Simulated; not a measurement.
The reference is Li in the bcc (W type) structure (space group Im-3m, No. 229; a = 3.477 Å).

The other end (x = 1) is K in the bcc (W type) structure (space group Im-3m, No. 229): 76.40 Å³/atom, gap zero.

Level of theory: r2SCAN/PAW, no spin-orbit coupling.

For the base:

| Quantity | Value |
|---|---|
| Space group | Im-3m (No. 229) |

It is then changed as follows: K replaces 50.0 % of the Li, ordered in a cell of 4 atoms (starting symmetry Cmme) and fully relaxed.

Tabulated Pauling electronegativity and covalent radius: Li 0.98, 1.28 Å; K 0.82, 2.03 Å.

Starting cell:

```xyz
4
Lattice="-2.3007 2.3007 -2.3007 2.3007 -2.3007 -2.3007 -9.2027 -9.2027 0.0000" Properties=species:S:1:pos:R:3 pbc="T T T"
Li     0.0000     0.0000     0.0000
Li    -6.9020    -6.9020    -2.3007
K     -4.6014    -4.6014     0.0000
K     -2.3007    -2.3007    -2.3007
```

What happens to the mixing energy?

The mixing energy comes out as +0.09 eV/atom (to 0.01 eV only: unlike meshes or grids).

Predict the new deviation of the volume from the linear.

The deviation of the volume from the linear (Vegard-type) interpolation comes out as -5.3 %.

Estimate the effect on the space group.

The space group changes from Im-3m (No. 229) to P4/nmm (No. 129).

Each cell is one ordered arrangement of few atoms, which overstates ordering effects compared with a random alloy. Stability against distortions was not tested. Under x(K) = 0.5, 4 atoms, Cmme the cell changed shape so far that it is another structure.
